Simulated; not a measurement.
Starting structure for the (211) surface of zinc-blende InAs in its 1x1 cell (cut with top plane As + In, bottom plane As + In), relaxed from an ideal cut (the real face may reconstruct), with unlike faces, outermost plane spacing 1.26 Å in the ideal cut.

```yaml
crystal:
  lattice:
    - [4.37394, 0.00000, 0.00000]
    - [0.00000, 10.71392, 0.00000]
    - [0.00000, 0.00000, 27.50000]
  atoms:
    - { symbol: As, position: [0.50000, 0.58333, 0.29338] }
    - { symbol: In, position: [0.50000, 0.33333, 0.29338] }
    - { symbol: As, position: [0.00000, 0.91667, 0.33930] }
    - { symbol: In, position: [0.00000, 0.66667, 0.33930] }
    - { symbol: As, position: [0.50000, 0.25000, 0.38521] }
    - { symbol: In, position: [0.50000, 0.00000, 0.38521] }
    - { symbol: As, position: [0.00000, 0.58333, 0.43113] }
    - { symbol: In, position: [0.00000, 0.33333, 0.43113] }
    - { symbol: As, position: [0.50000, 0.91667, 0.47704] }
    - { symbol: In, position: [0.50000, 0.66667, 0.47704] }
    - { symbol: As, position: [0.00000, 0.25000, 0.52296] }
    - { symbol: In, position: [0.00000, 0.00000, 0.52296] }
    - { symbol: As, position: [0.50000, 0.58333, 0.56887] }
    - { symbol: In, position: [0.50000, 0.33333, 0.56887] }
    - { symbol: As, position: [0.00000, 0.91667, 0.61479] }
    - { symbol: In, position: [0.00000, 0.66667, 0.61479] }
    - { symbol: As, position: [0.50000, 0.25000, 0.66070] }
    - { symbol: In, position: [0.50000, 0.00000, 0.66070] }
    - { symbol: As, position: [0.00000, 0.58333, 0.70662] }
    - { symbol: In, position: [0.00000, 0.33333, 0.70662] }
```

The numbers are results of PBE (plane waves to 420 eV, PAW), not measurements.

Model: 20-atom slab, As10In10, 11.4 Å thick at the start, 6x3x1 mesh, Fermi-Dirac 0.025 eV, dipole correction, all atoms relaxed; held to the start's symmetry, so lower structures may exist; no spin, no spin-orbit, no U.

Q: Which atoms move most when this structure relaxes, how far, and what energy is gained?

A: the energy falls by 1.79 eV. Moves over a fifth of the largest (Å, atoms counted from 1):

```
atom    Δx     Δy     Δz
----  ----  -----  -----
In2   0.00   0.68   1.07
In20  0.00   0.54  -0.36
In18  0.00   0.19  -0.57
In6   0.00  -0.41  -0.24
As3   0.00   0.01  -0.41
As5   0.00  -0.29   0.28
As19  0.00   0.30   0.26
As1   0.00   0.06  -0.34
In16  0.00  -0.22   0.19
```

Path of the relaxation:

```json
[
 {"step": "1", "E − E_final (eV)": "1.786"},
 {"step": "3", "E − E_final (eV)": "0.655"},
 {"step": "4", "E − E_final (eV)": "0.383"},
 {"step": "6", "E − E_final (eV)": "0.106"},
 {"step": "8", "E − E_final (eV)": "0.009"},
 {"step": "11", "E − E_final (eV)": "0.000"},
 {"step": "12", "E − E_final (eV)": "0.000"},
 {"step": "14", "E − E_final (eV)": "0.000"}
]
```
